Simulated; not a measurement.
A structure of MoTe2 on MoTe2 (MoTe2 trigonal-prismatic (1H); facing Te atop Te, which symmetry holds and which is mostly a maximum against sliding) off equilibrium:

```
CELL_PARAMETERS angstrom
      3.50361     0.00000     0.00000
     -1.75181     3.03422     0.00000
      0.00000     0.00000    28.54000
ATOMIC_POSITIONS crystal
  Te 0.66667 0.33333 0.31535
  Mo 0.33333 0.66667 0.37877
  Te 0.66667 0.33333 0.44219
  Te 0.66667 0.33333 0.55781
  Mo 0.33333 0.66667 0.62123
  Te 0.66667 0.33333 0.68465
```

All values below come from PBE+D3(BJ) (plane waves to 420 eV, PAW). Spin–orbit coupling is left out; the runs are not spin-polarised. Its k-point mesh 9×9×1, Fermi–Dirac width 0.01 eV. A dipole correction is on.

### Question
What forces act on the atoms (eV/Å, in the order given)?

### Answer
```json
[
 {"atom": "Te1", "Fx": "0.000", "Fy": "0.000", "Fz": "-0.086"},
 {"atom": "Mo2", "Fx": "0.000", "Fy": "0.000", "Fz": "-0.142"},
 {"atom": "Te3", "Fx": "0.000", "Fy": "0.000", "Fz": "-0.713"},
 {"atom": "Te4", "Fx": "0.000", "Fy": "0.000", "Fz": "0.713"},
 {"atom": "Mo5", "Fx": "0.000", "Fy": "0.000", "Fz": "0.142"},
 {"atom": "Te6", "Fx": "0.000", "Fy": "0.000", "Fz": "0.086"}
]
```
